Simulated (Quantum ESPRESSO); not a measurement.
Habitual settings against a tight run: Zn3CdSe4 (P-43m, 8 atoms in the cell)

Self-consistent single point.

```xyz
8
Lattice="5.8407 0.0000 0.0000 0.0000 5.8407 0.0000 0.0000 0.0000 5.8407" Properties=species:S:1:pos:R:3 pbc="T T T"
Zn     0.0000     2.9203     2.9203
Zn     2.9203     0.0000     2.9203
Zn     2.9203     2.9203     0.0000
Cd     0.0000     0.0000     0.0000
Se     4.3133     4.3133     1.5273
Se     4.3133     1.5273     4.3133
Se     1.5273     1.5273     1.5273
Se     1.5273     4.3133     4.3133
```

Computed with PBEsol, GBRV 1.5 ultrasoft (PBESOL) pseudopotentials (plane waves; Quantum ESPRESSO).

Base settings: ecutwfc = 50 Ry; ecutrho = 250 Ry; occupations = fixed; potentials = {Zn: zn_pbesol_v1.uspp.F.UPF, Cd: cd_pbesol_v1.uspp.F.UPF, Se: se_pbesol_v1.uspp.F.UPF}; K_POINTS = automatic 5 5 5 0 0 0; nbnd = 54; conv_thr = 1e-09 Ry.

Tight run (finer mesh or higher cutoff; not a proven limit): ecutwfc: 50 Ry → 70 Ry; ecutrho: 250 Ry → 350 Ry; conv_thr: 1e-09 Ry → 7.3e-11 Ry; K_POINTS: automatic 5 5 5 0 0 0 → automatic 7 7 7 0 0 0. It gave top of the valence band (on the code's own zero) 5.50 eV; gap on the k-point mesh 0.81 eV; pressure -2.72 GPa; largest force (vector length) 0.034 eV/Å.

Quick runs, as changes from the base:
- A: the base itself
- B: ecutwfc: 50 Ry → 35 Ry; ecutrho: 250 Ry → 175 Ry; occupations: fixed → smearing; nbnd: 54 → default; K_POINTS: automatic 5 5 5 0 0 0 → automatic 4 4 4 0 0 0; smearing: default → mp; degauss: default → 0.036749 Ry
- C: ecutwfc: 50 Ry → 25 Ry; ecutrho: 250 Ry → 125 Ry; occupations: fixed → smearing; nbnd: 54 → default; conv_thr: 1e-09 Ry → 7.3e-05 Ry; pseudopotentials: {Zn: zn_pbesol_v1.uspp.F.UPF, Cd: cd_pbesol_v1.uspp.F.UPF, Se: se_pbesol_v1.uspp.F.UPF} → {Zn: zn_lda_v1.uspp.F.UPF, Cd: cd_lda_v1.uspp.F.UPF, Se: se_lda_v1.uspp.F.UPF}; K_POINTS: automatic 5 5 5 0 0 0 → automatic 4 4 4 1 1 1; smearing: default → mp; and 1 further keys [LDA (PZ)]
- D: ecutwfc: 50 Ry → 30 Ry; ecutrho: 250 Ry → 150 Ry; occupations: fixed → smearing; nbnd: 54 → default; K_POINTS: automatic 5 5 5 0 0 0 → automatic 3 3 3 0 0 0; smearing: default → mp; degauss: default → 0.0147 Ry

Energies are extrapolated to zero smearing width, which holds to low order in the width alone (under cold and Methfessel-Paxton smearing the free energy itself is taken).

Dashes: gap of B, none could be read, since its wide smearing leaves levels at the band edges partly filled (the crystal is no metal at this level); energy of C, another energy zero; pressure of C, not trusted under this conv_thr with d or f elements; time of C, under 30 s.

Gaps are read on each run's own mesh, which may miss the band edges.

† marks runs with another functional, U, potentials or spin treatment: their distance from the tight run is not a convergence error alone.

The count of work is k-points × plane waves × bands × iterations; it is no time. Core times come from one kind of shared machine and are given to one figure; runs under 30 s give none.

The starting cell comes from a database of computed structures (which also holds hypothetical and non-ambient phases and stackings), without a prior relaxation at this level. Its lattice was rescaled by a random factor within 2.5 % of one.

| run | energy less tight (meV/atom) | pressure less tight (GPa) | largest miss in a force vector (eV/Å) | gap on the mesh less tight (eV) | count of work / tight | core time / tight (rough) |
|---|---|---|---|---|---|---|
| A | 16.3 | -0.16 | 0.000 | -0.001 | 0.28 | 0.3 |
| B | 50.6 | -1.96 | 0.012 | – | 0.19 | 0.2 |
| C† | – | – | 0.033 | 1.112 | 0.025 | – |
| D | 316.2 | -15.85 | 0.008 | 0.016 | 0.055 | 0.1 |

Among the runs at the tight run's level, the energy misses run from 16.3 to 316.2 meV/atom.

Left out of this page: 2 runs of the series outside the window shown, repeating another row's setting, or not comparable.
